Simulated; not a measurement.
## Step by step: formation energy of Ru2Si3 (Pbcn) from the elements

This concerns the formation energy of Ru2Si3 (Pbcn) from the elements. Reaction: 2 Ru (hcp) + 3 Si (diamond) → Ru2Si3 (Pbcn). Negative: the products are lower in energy. The value is per atom of the solid.

Ru2Si3 (Pbcn), 40 atoms in the cell; spin state with PBE: run without spin. Conventional cell: a = 11.131 Å, b = 9.003 Å, c = 5.567 Å, α = 90.00°, β = 90.00°, γ = 90.00°.

Method: PAW, neutral cells at 0 K with nuclei at rest, on structures from PBE. The program runs with its default PAW set. Other levels take these structures. The lattices are those relaxed with PBE, so at other levels the solids can be strained, which adds to the spread. Larger cells are relaxed from a start prepared with the learned potential CHGNet, on a coarser mesh till forces fall under 0.03 eV/Å, which some starts already meet. A dispersion term (D3(BJ), or D4 for r2SCAN) was computed beside these levels and is taken off wherever the name lacks it. The PAW files were made for PBE and serve at the other functionals too. Space groups of crystals are read within 0.01 Å.

Total energies of the cells in eV, at zero smearing width. They compare only within one column; the weights balance every element.

```csv
cell,atoms,weight,PBE,r2SCAN+D4
Ru2Si3 (Pbcn),40,+1,-109343.20214,-109620.46256
Ru (hcp),2,−8,-11757.37694,-11781.74516
Si (diamond),2,−12,-1271.61962,-1278.36436
```

PBE: (-109343.20214) − 8 × (-11757.37694) − 12 × (-1271.61962) = -24.751 eV; dividing by 40 atoms gives -0.62 eV/atom.

r2SCAN+D4: (-109620.46256) − 8 × (-11781.74516) − 12 × (-1278.36436) = -26.129 eV; dividing by 40 atoms gives -0.65 eV/atom.

What follows from the PBE value: A formula unit of Ru2Si3 has 5 atoms, so it forms with -0.6188 × 5 = -3.094 eV, or -298.5 kJ/mol at 96.485 kJ/mol per eV.
